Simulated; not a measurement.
**CsPbF3, pressure series**

Start from CsPbF₃ in the cubic perovskite structure (space group Pm-3m, No. 221; a = 4.814 Å).

Cell and atoms are relaxed at each pressure.

Method: PBEsol, PAW, 420 eV (spin-orbit coupling left out).

```csv
P (GPa),V (Å³/atom)
-1.99,23.471
-0.99,22.849
0.30,22.172
0.70,21.984
1.49,21.635
2.99,21.054
4.99,20.395
7.49,19.706
10.00,19.125
```

### Question
Fit a third-order Birch–Murnaghan equation of state.

### Answer
Least squares on P(V) = (3B₀/2)[(V₀/V)^(7/3) − (V₀/V)^(5/3)]·[1 + (3/4)(B₀′ − 4)((V₀/V)^(2/3) − 1)] gives V₀ = 22.32 Å³/atom, B₀ = 45 GPa and B₀′ = 4.8.

Between the base and pressure 5 GPa the gap moves from 2.62 eV to 2.17 eV, a mean slope of -90 meV/GPa.

With Pb present, leaving out spin-orbit coupling can change the band edges. Load acts through the strain it causes; cell and atoms are relaxed under it. Stability against distortions was not tested. No other phases were tried under pressure. Many cubic perovskites are stable only at high temperature; tilts and polar distortions were not tested.
